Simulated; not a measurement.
Terminations of the (0001) surface of hcp Zr, measured from the surface 'a layer of Cu in place of the second plane'. Atoms come from or go to: Cu: fcc Cu, Ga: alpha gallium, Mg: hcp Mg, Mn: fcc-type Mn, layered antiferromagnet, Mo: bcc Mo, Nb: bcc Nb, Pt: fcc Pt, V: bcc V, W: bcc W, Zn: hcp Zn, Zr: hcp Zr. ΔE is the energy of forming the row's surface from that one (negative: more stable at these reservoirs); the vacuum level's shift is aligned on the shared bottom. No zero-point or thermal terms. These are constructed structures in small cells; real faces may alloy, dewet or reconstruct in larger ones, and not all known structures of the face are among them. Slabs of about 12 Å with all that they carry, Fermi-Dirac smearing of 0.1 eV. Bottom of the slabs: a bare face, its two planes held. Relaxed from the named starts with such symmetry as they have, on meshes of like density; energies extrapolated to zero smearing; no spin-orbit coupling, no U. Spin-polarised runs, if any, are marked in brackets, and their order is one that fits the cell; the others ran without spin. A dash marks a value that is undefined for that row (no clear gap, or no work function of a gapped slab) or was not read reliably on its mesh.

All values below come from PBE (plane waves to 420 eV, PAW).

| surface | atoms added per 1x1 | ΔE per 1x1 (eV) | shift of the vacuum level (eV) | work function (eV) |
|---|---|---|---|---|
| top plane shifted to the other hollow | -1 Cu, +1 Zr | -0.48 | 0.08 | 4.18 |
| a pseudomorphic layer of Pt in the host's stacking | -1 Cu, +1 Pt, +1 Zr | ___ | 0.44 | 4.53 |
| a layer of Mn in place of the second plane [spin, 1.3 μB a cell] | -1 Cu, +1 Mn | -0.02 | -0.27 | 3.83 |
| a layer of Zn in place of the second plane | -1 Cu, +1 Zn | ___ | 0.04 | 4.12 |
| a layer of V in place of the second plane [spin, 0.7 μB a cell] | -1 Cu, +1 V | 0.16 | -0.19 | 3.91 |
| a layer of Nb in place of the second plane | -1 Cu, +1 Nb | 0.00 | -0.12 | 3.98 |
| a pseudomorphic layer of Mo in the host's stacking | -1 Cu, +1 Mo, +1 Zr | ___ | 0.07 | 4.17 |
| a layer of W in place of the second plane | -1 Cu, +1 W | 0.46 | -0.24 | 3.86 |
| a pseudomorphic layer of Mg in the host's stacking | -1 Cu, +1 Mg, +1 Zr | -0.90 | -0.09 | 3.99 |
| a layer of Pt in place of the second plane | -1 Cu, +1 Pt | -1.61 | -0.10 | 3.98 |
| a layer of Ga in place of the second plane | -1 Cu, +1 Ga | ___ | 0.06 | 4.15 |
| a pseudomorphic layer of Nb in the host's stacking | -1 Cu, +1 Nb, +1 Zr | 0.37 | 0.18 | 4.27 |

Question: Fill in the missing entries.

Answer: 
- a pseudomorphic layer of Pt in the host's stacking, ΔE per 1x1 (eV): -1.57
- a layer of Zn in place of the second plane, ΔE per 1x1 (eV): -0.30
- a pseudomorphic layer of Mo in the host's stacking, ΔE per 1x1 (eV): 0.91
- a layer of Ga in place of the second plane, ΔE per 1x1 (eV): -0.99
